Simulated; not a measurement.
Antifluorite K2O, treated with PBE (PAW).

Run with plane-wave cutoff 520 eV, 10×10×10 k mesh, Fermi–Dirac smearing 0.01 eV, scalar-relativistic PAW data made under PBE.

Energies at three volumes about the minimum:

```tsv
V (Å³/atom)	E − E_lowest (meV/atom)
22.202	0.79
22.655	0.00
23.108	0.74
```

**Question.** Fit a parabola by hand: where is the minimum, what lattice constant follows, and what is the bulk modulus?

**Answer.** Slopes: (0.00 − 0.79)/(22.655 − 22.202) = -1.744 and (0.74 − 0.00)/(23.108 − 22.655) = 1.634 meV/Å³. Curvature E″ = 2 × (1.634 − (-1.744))/(23.108 − 22.202) = 7.457 meV/Å⁶. From the middle of the first interval, the slope vanishes at V0 = 22.4285 − (-1.744)/7.457 = 22.662 Å³/atom. B = V0 E″ = 22.662 × 7.457 meV/Å³ × 0.1602 GPa per meV/Å³ = 27.1 GPa. With 12 atoms in the cube, a = (12 × 22.662)^(1/3) = 6.479 Å. The full Birch–Murnaghan fit to all volumes gives V0 = 22.655 Å³/atom and B0 = 27.0 GPa.

Measured, for comparison: lattice constant a 6.440 Å (temperature not stated, no zero-point or thermal correction; as tabulated in Syrotyuk et al. (2015), arXiv:1510.06546).

The program is a first-principles code.
